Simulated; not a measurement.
Take TiC in the rock salt structure (space group Fm-3m, No. 225; a = 4.2930 Å; relaxed with 0.1 eV smearing) as the base.

Structures relaxed with DFT with PBEsol, PAW potentials and a 420 eV plane-wave cutoff, without spin-orbit coupling, earlier PAW set.

Base:

Simulated powder pattern, Co Kα, λ = 1.79026 Å (kinematic, ideal powder, no thermal factors, no anomalous dispersion; the 8 strongest lines at most, above 2 %, up to 2θ = 90°):

```
2θ (°)  I/Imax (%)    hkl
------  ----------  -----
42.34           88  (111)
49.29          100  (200)
72.28           57  (220)
87.51           32  (311)
```

Perturbation: an isotropic linear strain of −1.24 %, atoms relaxed at fixed cell.

Question: Where do the lines fall after the change?

Answer: 
Simulated powder pattern, Co Kα, λ = 1.79026 Å (kinematic, ideal powder, no thermal factors, no anomalous dispersion; the 8 strongest lines at most, above 2 %, up to 2θ = 90°):

| 2θ (°) | d (Å) | I/Imax (%) | hkl |
|---|---|---|---|
| 42.90 | 2.448 | 89 | (111) |
| 49.95 | 2.120 | 100 | (200) |
| 73.33 | 1.499 | 56 | (220) |
| 88.89 | 1.278 | 33 | (311) |

The indices refer to the base's conventional cell; one index is shown for lines that coincide.

Stability against distortions was not tested. The final runs are not spin-polarised.
